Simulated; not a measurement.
F on the 1x1 (0001) surface of Nb2AlC (cut with top plane Al), one in a 1x1 cell, energies for each (8.4 Å²). Energies are against ½ F2(g), without zero-point or thermal terms; each row is named by its start.

Calculation: PBE (plane waves to 420 eV, PAW).

Slab: 10 atoms, 13.9 Å thick at the start under the adsorbate; k 10x10x1, smearing 0.1 eV, dipole-corrected; 4 atoms held, the rest relaxed; each run with such symmetry as its start has; no spin, no spin-orbit, no U, no dispersion correction.

A negative adsorption energy means that the adsorbate is more stable on the surface than in its reference. Heights count from the host atoms within 0.3 Å of the top one.

```tsv
starting site	E_ads (eV)	height (Å)	nearest host atom (Å)	bonded to	Δ work function (eV)	lateral drift (Å)
top Al	-4.30	1.64	Al 1.64	Al	4.73	0.0
hollow Al-Al-Al over C at depth 3.5 Å	-4.34	1.19	Al 2.16	Al	0.64	0.0
hollow Al-Al-Al over Nb at depth 2.2 Å	-4.04	1.23	Al 2.18	Al	0.43	0.0
bridge Al-Al (span 3.1 Å)	-4.43	1.22	Al 1.99	Al	0.80	0.3
```
